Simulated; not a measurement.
# MoS₂ (R3m, No. 160, 3 atoms in the cell; start mp-1434; a measured phase of this formula has another space group)

Calculation: PBE0 (plane waves, PAW).

Settings: plane-wave cutoff 460 eV, 10×10×10 k mesh, Fermi–Dirac smearing 0.01 eV, no spin polarisation, scalar-relativistic PAW data made under PBE.

Cell (relaxed with PBEsol):

```yaml
crystal:
  lattice:
    - [1.57156, 0.90734, 6.28573]
    - [-1.57156, 0.90734, 6.28573]
    - [0.00000, -1.81468, 6.28573]
  atoms:
    - { symbol: Mo, position: [0.99977, 0.99977, 0.99977] }
    - { symbol: S, position: [0.41575, 0.41575, 0.41575] }
    - { symbol: S, position: [0.25050, 0.25050, 0.25050] }
```

```json
{
  "band_gap": "2.30 eV",
  "smallest_direct_gap_on_the_k_points_sampled": "3.20 eV",
  "direct gap at Γ": "4.91 eV"
}
```

Note: cell and atoms aren't relaxed at this level (largest force component 0.25 eV/Å); the cell has widely spaced layers and the level no dispersion term, so their spacing and the moduli can rest on weak binding.

The 10×10×10 mesh misses the K point, where the smallest direct gap of MoS₂ lies, so the sampled value is only an upper bound to it.

Spin–orbit coupling is not included.

Static lattice: no zero-point or thermal effects.

It cost about 14 core-minutes (a rough figure) of CPU time.

A start named mp-… is a Materials Project structure, which need not be a measured phase.

The program is an electronic-structure code.
